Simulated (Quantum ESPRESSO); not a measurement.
## Variants of one calculation on ZnCu (Cm, 2 atoms in the cell)

```
ZnCu
1.0
    2.92055     0.00000     0.00000
    0.00000     2.92055     0.00000
    0.00000     0.00000     2.92055
Zn Cu
1 1
Cartesian
  1.43583   1.45002   1.48476
  0.02445   0.01025  -0.02449
```

Base run A: Quantum ESPRESSO 7.5 with LDA (PZ), PSlibrary PAW (LDA) pseudopotentials, self-consistent single point.

Its settings: ecutwfc = 55 Ry; ecutrho = 330 Ry; occupations = smearing; smearing = marzari-vanderbilt; degauss = 0.0036749 Ry; potentials = {Zn: Zn.pz-dn-kjpaw_psl.1.0.0.UPF, Cu: Cu.pz-dn-kjpaw_psl.1.0.0.UPF}; K_POINTS = automatic 9 9 9 1 1 1; conv_thr = 1e-09 Ry; mixing_beta = 0.4.

The starting cell comes from a database of computed structures (which also holds hypothetical and non-ambient phases and stackings), without a prior relaxation at this level. Its atoms were displaced at random from the sites of space group no. 221. Spin polarisation is off. In the base run, with a pressure of about -8 GPa the cell is away from its equilibrium volume at this level.

ΔF is the free energy per atom less that of run A. The 9×9×9 mesh is not converged at this narrow smearing: another shift of it (run F) moves the free energy by 6.7 meV/atom and the largest force from 0.285 to 0.318 eV/Å, so force changes of that size in other runs may come from the mesh. 

```json
[
 {"run": "A", "change": "base", "ΔF (meV/atom)": "0.00", "pressure (GPa)": "-8.03", "largest force (eV/Å)": "0.285", "k-points": "365"},
 {"run": "B", "change": "degauss: 0.0036749 Ry → 0.0147 Ry", "ΔF (meV/atom)": "0.06", "pressure (GPa)": "-8.09", "largest force (eV/Å)": "0.309", "k-points": "365"},
 {"run": "C", "change": "lattice scaled by 1.015", "ΔF (meV/atom)": "32.6", "pressure (GPa)": "-12.72", "largest force (eV/Å)": "0.223", "k-points": "365"},
 {"run": "D", "change": "K_POINTS: automatic 9 9 9 1 1 1 → automatic 5 5 5 1 1 1", "ΔF (meV/atom)": "33.9", "pressure (GPa)": "-7.15", "largest force (eV/Å)": "0.328", "k-points": "63"},
 {"run": "E", "change": "ecutrho: 330 Ry → 220 Ry", "ΔF (meV/atom)": "-0.01", "pressure (GPa)": "-8.03", "largest force (eV/Å)": "0.286", "k-points": "365"},
 {"run": "F", "change": "K_POINTS: automatic 9 9 9 1 1 1 → automatic 9 9 9 0 0 1", "ΔF (meV/atom)": "6.7", "pressure (GPa)": "-7.95", "largest force (eV/Å)": "0.318", "k-points": "1095"},
 {"run": "G", "change": "nosym: default → true", "ΔF (meV/atom)": "0.00", "pressure (GPa)": "-8.03", "largest force (eV/Å)": "0.285", "k-points": "365"},
 {"run": "H", "change": "conv_thr: 1e-09 Ry → 1e-13 Ry", "ΔF (meV/atom)": "0.00", "pressure (GPa)": "-8.00", "largest force (eV/Å)": "0.285", "k-points": "365"},
 {"run": "I", "change": "nosym: default → true; noinv: default → true", "ΔF (meV/atom)": "0.00", "pressure (GPa)": "-8.03", "largest force (eV/Å)": "0.285", "k-points": "729"}
]
```

Run B against A: The free energy is nearly the same (within 1 meV/atom), the pressure hardly changes (-8.03 to -8.09 GPa) and the largest force goes from 0.285 to 0.309 eV/Å.

Run C against A: The free energy rises by 32.6 meV/atom, the pressure goes from -8.03 to -12.72 GPa and the largest force goes from 0.285 to 0.223 eV/Å.
